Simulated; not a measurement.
Consider this model of amorphous Sb24O36.

```xyz
60
Lattice="10.3264 -0.0546 -0.1528 -0.0546 10.4036 -0.0191 -0.1528 -0.0191 9.7499" Properties=species:S:1:pos:R:3 pbc="T T T"
Sb     0.0399     8.1778     6.3586
Sb     0.1855    10.1007     3.0603
Sb     8.6235     5.6841     3.5917
Sb     3.8986     7.3254     8.7029
Sb     6.3914     3.9444     9.0324
Sb     4.0233     2.6580     1.7850
Sb     4.0957     9.4382     2.3116
Sb     6.6150     3.5521     5.4030
Sb     2.0904     5.1167     4.0611
Sb     2.1544     0.0950     9.1759
Sb     7.5627     2.3801     2.2900
Sb     6.6701     6.9242     6.3206
Sb     9.6947     4.0658     8.1969
Sb     6.7932     9.8763     4.4507
Sb     3.4258     1.1009     5.2049
Sb     8.8284     0.4480     8.1317
Sb     9.9325     2.4330     5.2496
Sb     0.7436     3.1650     1.3446
Sb     5.6744    10.3312     8.0525
Sb     3.4033     7.9371     5.3378
Sb     5.3198     5.9933     2.1086
Sb     3.0796     3.3165     7.7246
Sb     1.0994     6.9998     1.0951
Sb     7.9561     8.3142     0.9939
O      0.8108     4.7435     0.1063
O      2.4042     2.3089     0.5362
O      7.1940     6.8418     2.1444
O      8.7311     4.0520     5.1253
O      9.5381     7.2233     0.4054
O      5.5979     8.3883     8.6768
O      7.3796     9.7875     7.0219
O      1.3601     8.7792     2.1264
O      1.5163     7.0020     5.6848
O      4.0062     0.0202     0.5707
O      5.3739     0.6504     5.2775
O      6.4762     4.8127     7.2433
O      4.3162     6.7703     6.6972
O      8.5071     1.5870     3.8788
O      5.7419     8.1479     4.8526
O      4.4653     7.6691     1.3821
O      3.6882     3.0141     5.7862
O      8.8040     7.1435     5.5226
O      6.0911     3.2014     3.3524
O      7.1970     0.8326     9.1964
O      8.7043     1.9759     6.8101
O      0.3041     9.6322     4.9903
O      2.9018     4.2690     2.3404
O      5.4932     5.4528     0.1104
O      0.7120     3.5847     7.0177
O      9.7712     2.3689     9.3505
O      8.5190     4.1312     2.2266
O      6.0158     9.9794     2.5320
O      8.8485     9.0187     2.6320
O      0.7661     5.9616     2.8017
O      4.8933     2.7711     8.5567
O      2.6785     1.3387     7.6887
O      2.7739     8.9257     8.0419
O      6.6620     5.5281     4.7151
O      3.2544     1.5057     3.1992
O      3.5180     6.4907     3.9451
```

The numbers are results of PBE-D3(BJ), scalar-relativistic without spin-orbit coupling (plane waves to 420 eV, PAW), not measurements.

A CHGNet melt-quench gave the starting glass, which DFT then relaxed. O atoms were pushed apart under 1.9 Å during the dynamics, to hinder bonds among them. The hot cell started wider than the set density and was brought back towards it in steps. It is the lowest in DFT energy of 8 quenches. It is a model cell: composition and starting density were chosen by hand, and all elements were melted together. The geometry includes D3(BJ) dispersion. A short ab initio anneal came between quench and relaxation. Its density started from a set value of 5.63 and ended at 5.55 g/cm³. The quench (nominally 55 K/ps over its main leg) was far faster than any real one, so the model tends to hold more defects than a real film. One small periodic cell is one sample of the glass; other quenches scatter about these values. Volume and shape were free in the relaxation. On a 2×2×2 Γ-centred mesh force components of up to 0.14 eV/Å stay, since the relaxation ran on the zone centre alone.

Bonds are counted up to Sb-Sb 3.25 Å, Sb-O 2.76 Å, O-O 1.58 Å. Two cations that share two anions don't count as bonded, nor two that share one unless they lie closer than Sb-Sb 2.97 Å.

Question: Give the coordination numbers, mean bond lengths and angles.

Answer: 
The mean coordination of Sb by anions is 3.92 (7 with 3, 13 with 4, 3 with 5, 1 with 6) and the mean coordination of O is 2.61 (14 with 2, 22 with 3). The mean Sb-O bond is 2.156 Å (spread 0.214 Å, 94 counted) and the bond angle at Sb comes out as mean 99.9°, spread 27.6°. The bond angle at O comes out as mean 118.6°, spread 14.6°.

Question: List the pairs of like atoms that count as bonded by the rules above.

Answer: There are none by these rules.
